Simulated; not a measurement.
# Predicting a run: wurtzite InP (P6_3mc), biaxial stress in the basal plane (tension)

Cell and atoms relaxed with PBEsol to each stress σ (compression positive); gaps by r2SCAN with spin-orbit coupling, rigid bands (plane waves, PAW). Unloaded cell: a = 4.1487 Å, b = 4.1487 Å, c = 6.8100 Å, α = 90.00°, β = 90.00°, γ = 120.00°.

| σ (GPa) | strain along basal x (%) | gap (eV) |
|---|---|---|
| 0 | 0 | 1.166 |
| -2.00 | 1.49 | 1.080 |
| -3.00 | 2.30 | 0.981 |
| -4.00 | 3.16 | 0.873 |

### Question
Fit E_g = 1.166 eV + aσ + bσ² and ε = cσ + dσ² to the loaded rows by least squares.

### Answer
a = 0.0168 eV/GPa, b = -0.0142 eV/GPa²; c = -0.699 %/GPa, d = 0.0227 %/GPa².

### Question
One run was withheld, at σ = -1.00 GPa. Predict its gap and its strain along basal x, then set them beside the run.

### Answer
E_g = 1.166 + (0.0168)(-1.00) + (-0.0142)(-1.00)² = 1.135 eV and ε = (-0.699)(-1.00) + (0.0227)(-1.00)² = 0.72 %. The run gave 1.141 eV and 0.73 %, misses of 0.006 eV and 0.01 percentage points.

Gaps are resolved to about 0.01 eV; third decimals are kept for the arithmetic. Every relaxation keeps the wurtzite phase (space group P6_3mc under this load), so a transition, a distortion that breaks the symmetry or fracture can't show.

InP (P6_3mc) is not the form stable at room temperature and pressure; it is a metastable, high-pressure, high- or low-temperature or hypothetical form.
